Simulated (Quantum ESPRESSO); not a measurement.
Checking a run of Quantum ESPRESSO on a (101) slab of Se (cut from a parent of space group no. 152; 6 atoms in the cell). The aim is a self-consistent single point with DFT, PBE, plane waves, GBRV 1.5 ultrasoft (PBE) pseudopotentials.

Cell that was meant: a = 4.5048 Å, b = 6.7143 Å, c = 19.7799 Å, α = 90.00°, β = 90.00°, γ = 70.40°.

Part of the input:

```fortran
ATOMIC_SPECIES
Se    78.9710  se_pbe_v1.uspp.F.UPF
ATOMIC_POSITIONS crystal
Se    0.8310000000    0.2960000000    0.4040000000
Se    0.0000000000    0.6010000000    0.4220000000
Se    0.5270000000    0.9000000000    0.4410000000
Se    0.5080000000    0.9170000000    0.5590000000
Se    0.6950000000    0.2090000000    0.5770000000
Se    0.2190000000    0.5160000000    0.5960000000
K_POINTS automatic
3 2 1  0 0 0
CELL_PARAMETERS angstrom
```

Log, with long lists cut:

```
     Presently no symmetry can be used with electric field
     G-vector sticks info
     --------------------
   [... lines left out ...]

     Smooth grid:   130003 G-vectors     FFT dimensions: (  36,  54, 160)

     Initial potential from superposition of free atoms

     starting charge      35.9996, renormalised to      36.0000

     negative rho (up, down):  4.182E-04 0.000E+00

     Adding external electric field

     Computed dipole along edir(3) :
        Dipole               -0.0000 Ry au,         -0.0000 Debye
        Dipole field         -0.0000 Ry au,

        Potential amp.        0.0000 Ry
        Total length         35.5097 bohr
     Self-consistent Calculation

     iteration #  1     ecut=    40.00 Ry     beta= 0.30

     Threshold (ethr) on eigenvalues was too large:
     Diagonalizing with lowered threshold

     negative rho (up, down):  5.636E-04 0.000E+00

     Adding external electric field

     Computed dipole along edir(3) :
        Dipole                0.0563 Ry au,          0.1432 Debye
        Dipole field          0.0002 Ry au,

        Potential amp.       -0.0132 Ry
        Total length         35.5097 bohr

     total energy              =    -261.48377283 Ry
   [... lines left out ...]

        Potential amp.       -0.0036 Ry
        Total length         35.5097 bohr

     total energy              =    -261.50105094 Ry
     estimated scf accuracy    <          2.2E-10 Ry

     iteration # 16     ecut=    40.00 Ry     beta= 0.30

     negative rho (up, down):  9.413E-04 0.000E+00

     Adding external electric field

     Computed dipole along edir(3) :
        Dipole                0.0155 Ry au,          0.0395 Debye
        Dipole field          0.0001 Ry au,

        Potential amp.       -0.0036 Ry
        Total length         35.5097 bohr
     End of self-consistent calculation

     the Fermi energy is    -2.5675 ev

!    total energy              =    -261.50105095 Ry
     estimated scf accuracy    <          5.8E-12 Ry
     smearing contrib. (-TS)   =      -0.00215733 Ry
     internal energy E=F+TS    =    -261.49889362 Ry

     electric field correction =       0.00000080 Ry

     convergence has been achieved in  16 iterations

     negative rho (up, down):  9.413E-04 0.000E+00

     Forces acting on atoms (cartesian axes, Ry/au):

     atom    1 type  1   force =     0.02607069    0.04277300    0.02049691
     atom    2 type  1   force =    -0.01906236   -0.05540726   -0.00090448
     atom    3 type  1   force =    -0.00907038   -0.00359001   -0.01051218
     atom    4 type  1   force =    -0.00087037    0.00124849    0.00803992
     atom    5 type  1   force =    -0.02153757    0.05657053    0.00479672
     atom    6 type  1   force =     0.02446999   -0.04159475   -0.02191689

     Total force =     0.114597     Total SCF correction =     0.000003

   JOB DONE.
```

Q: Is this run sound? If not, what is wrong?

A: Not quite: the settings work, but the positions are typed to only 3 decimals, so the run describes a slightly different structure from the one meant. Symmetry plays no part here, since none is used in either run. Rounding simply shifts the atoms, and along the long c axis the third decimal is a coarse step: the z force on atom 3 goes from -0.364 to -0.270 eV/Å. To fix it, type the positions with more decimals. The run converged in 16 iterations without an error; against the sound input the free energy stays essentially unchanged (within 1 meV/atom) and the largest force goes from 1.582 to 1.561 eV/Å.

An input that runs soundly differs in these lines (not the only fix; some lines may just follow from the change or write a value another way):
```diff
-Se    0.8310000000    0.2960000000    0.4040000000
-Se    0.0000000000    0.6010000000    0.4220000000
-Se    0.5270000000    0.9000000000    0.4410000000
-Se    0.5080000000    0.9170000000    0.5590000000
-Se    0.6950000000    0.2090000000    0.5770000000
-Se    0.2190000000    0.5160000000    0.5960000000
+Se    0.8307930000    0.2961580000    0.4042080000
+Se    0.0002420000    0.6010670000    0.4224370000
+Se    0.5267960000    0.9000890000    0.4412920000
+Se    0.5083900000    0.9173770000    0.5588120000
+Se    0.6948370000    0.2092770000    0.5767770000
+Se    0.2190710000    0.5157720000    0.5964630000
```

With that input, the run converged in 17 iterations: free energy E − TS -3557.9001 eV; Fermi level (on the code's own zero) -2.56 eV; largest force (vector length) 1.582 eV/Å (DFT, PBE, plane waves, GBRV 1.5 ultrasoft (PBE) pseudopotentials).

On the sound input: the starting cell comes from a database of computed structures (which also holds hypothetical and non-ambient phases and stackings), without a prior relaxation at this level. The slab is cut from that crystal, and its faces are unrelaxed. Its atoms were displaced at random. Spin polarisation is off, though cut faces can carry moments; the slab shows no gap. Forces in this geometry exceed 1 eV/Å. Without a gap this mesh is coarse (it stands for a supercell whose shortest in-plane vector is 13 Å).
